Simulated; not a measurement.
SiS2 (Ibam, No. 72) was calculated with r²SCAN (PAW).

Settings: plane-wave cutoff 560 eV, 8×8×8 k mesh, Fermi–Dirac smearing 0.01 eV, scalar-relativistic PAW data made under PBE.

Computed at the level's own relaxed cell.

Question: Estimate the band gap, smallest direct gap on the k points sampled and Γ–Γ gap that the calculation returns.

Answer: 
* **band gap**: 3.30 eV (indirect)
* **smallest direct gap on the k points sampled**: 3.61 eV
* **Γ–Γ gap**: 4.50 eV

Note: the volume lies 8 % above that of the published cell.

The computed numbers hold no vibrational or temperature effects.

The result took around 2.0 core-minutes (rough).
